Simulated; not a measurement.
# BAsO$_{4}$ (space group I-4, No. 82)

```
BAsO4
1.0
   -2.28850     2.28850     3.43152
    2.28850    -2.28850     3.43152
    2.28850     2.28850    -3.43152
B As O
1 1 4
Cartesian
  2.28850   0.00000   1.71576
  0.00000   0.00000   0.00000
  0.70475   1.26413  -0.91275
 -1.02438   1.58375   4.34427
  1.58375   1.02438   2.51877
  3.31288   0.70475   0.91275
```

All numbers come from Kohn–Sham DFT with the PBE functional, run with PAW and 420 eV plane waves, no spin-orbit coupling. Γ-centred 10×10×10 mesh, Fermi–Dirac width 0.05 eV.

| Property | Value |
|---|---|
| Volume per atom | 11.98 Å³ |
| Density | 3.46 g/cm³ |
| Band gap | 4.45 eV (uncertain: the edges found on the path are not clean extrema) |
| Total energy | -1213.654 eV/atom (σ→0; compares only within this code and set-up) |

Semilocal Kohn–Sham gaps tend to fall short of experiment. No phonon test of stability was made.
